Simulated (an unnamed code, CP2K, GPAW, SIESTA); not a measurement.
**CsAuBr3 (Pm-3m, 5 atoms in the cell) computed with different codes at matched settings**

Self-consistent single point.

```xyz
5
Lattice="5.4392 0.0000 0.0000 0.0000 5.4392 0.0000 0.0000 0.0000 5.4392" Properties=species:S:1:pos:R:3 pbc="T T T"
Cs     2.7196     2.7196     2.7196
Au     0.0000     0.0000     0.0000
Br     0.0000     0.0000     2.7196
Br     2.7196     0.0000     0.0000
Br     0.0000     2.7196     0.0000
```

Shared settings, as the unnamed code writes them: kpoints.mp_grid.grid = 5 5 5; scf.occupations.method = fermi_dirac; scf.occupations.width = 0.1 eV. Potentials and cutoffs stand in the table.

```tsv
code	model	pressure (GPa)	cutoff
unnamed code	LDA (PW92), PAW files made with PBE	-3.56	420 eV
CP2K	LDA (Pade form), GPW, DZVP-MOLOPT-SR-GTH basis, GTH-PADE potentials (GTH_POTENTIALS)	-2.55	grid 500 Ry
GPAW	LDA (Perdew-Wang 92), GPAW PAW datasets LDA (gpaw-data 1.0.1)	-3.20	600 eV
SIESTA	LDA PW92, numerical atomic orbitals DZP, PseudoDojo LDA standard norm-conserving potentials (rewritten from UPF to PSML)	-4.01	grid 400 Ry
```

On the unnamed code's run: spin-orbit coupling is off.

The spread over the programs that give each value: pressure within 1.46 GPa.

CP2K and SIESTA use small atom-centred bases, whose incompleteness enters pressures, forces and empty levels differently from a plane-wave cutoff. The unnamed code's pressure is given at a fixed set of plane waves, as the other plane-wave codes print theirs.

The starting cell comes from a database of computed structures (which also holds hypothetical and non-ambient phases and stackings), without a prior relaxation at this level. Its lattice was rescaled by a random factor within 2.5 % of one.

Left out of this page: FLEUR (with a known weakness of the program).

Keys are those of the unnamed code.
